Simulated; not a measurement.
# Stacking variants in As

Consider As in the A7 type structure (space group R-3m, No. 166).

```xyz
2
Lattice="1.8805 1.0857 3.5778 -1.8805 1.0857 3.5778 0.0000 -2.1714 3.5778" Properties=species:S:1:pos:R:3 pbc="T T T"
As     0.0000     0.0000     2.4258
As     0.0000     0.0000     8.3078
```

Each stacking is fully relaxed; shifts [u, v] are in units of the layer's in-plane vectors (at 120° in hexagonal layers), while a₁, a₂ are such vectors taken at 60°.

Computed with DFT with r2SCAN+rVV10, PAW potentials and a 500 eV plane-wave cutoff, no spin-orbit coupling.

Notes on the quantities. energy relative to the base: σ→0 (to 0.01 eV only: unlike meshes or grids). layer repeat distance: from one layer to the next where all gaps are equal. In the two-layer cell shifted by (a₁+a₂)/3 without a turn, the two gaps differ: its gap is the wider one, and its repeat distance is the height of the whole two-layer cell.

```csv
case,gap between layers,volume per atom,energy relative to the base,layer repeat distance
base,–,21.91 Å³,0.00 eV/atom,–
"two layers a cell, second shifted by (a₁+a₂)/3, start P-3m1",___,___,___,___
"one layer a cell, next layer shifted by [0, 0], start P-3m1",3.15 Å,25.15 Å³,0.00 eV/atom,4.51 Å
"one layer a cell, next layer shifted by 2(a₁+a₂)/3, start R-3m",2.30 Å,21.92 Å³,0.00 eV/atom,3.58 Å
"two layers a cell, second turned by 180° and shifted by 2(a₁+a₂)/3, start P6_3/mmc",4.07 Å,29.90 Å³,+0.05 eV/atom,5.45 Å
"one layer a cell, next layer shifted by (a₁+a₂)/3, start R-3m",4.03 Å,29.66 Å³,+0.04 eV/atom,5.40 Å
"two layers a cell, second turned by 180° and shifted by [0, 0], start P6_3mc",2.95 Å,24.34 Å³,0.00 eV/atom,4.31 Å
```

Complete the table.


- two layers a cell, second shifted by (a₁+a₂)/3, start P-3m1, gap between layers: 4.00 Å
- two layers a cell, second shifted by (a₁+a₂)/3, start P-3m1, volume per atom: 27.76 Å³
- two layers a cell, second shifted by (a₁+a₂)/3, start P-3m1, energy relative to the base: +0.03 eV/atom
- two layers a cell, second shifted by (a₁+a₂)/3, start P-3m1, layer repeat distance: 10.01 Å

No symmetry-breaking start was tried, so stability is untested.
